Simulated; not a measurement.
Base system: AlAs in the zinc blende structure (space group F-43m, No. 216; a = 5.7281 Å). Axes: x, y, z lie along the cube axes.

Method: PBE (plane waves to 420 eV, PAW, scalar-relativistic without spin-orbit coupling), earlier PAW set.

Perturbation: the cell is compressed by 0.81 % along y with no lateral relaxation; the atoms relax in the strained cell.

Task: Predict the stress tensor and what it implies for the stiffness.

Result: Stress of the strained cell less that of the base (GPa, compression positive):
```
   0.41    0.00    0.00
   0.00    0.85    0.00
   0.00    0.00    0.41
```

Then −Δσ_ii/ε with ε = -0.0081 gives relaxed-ion elastic constants: C22 ≈ 104 GPa, C12 ≈ 50 GPa and C23 ≈ 50 GPa.

No phonon test of stability was made.

The program is a code for electronic structure.
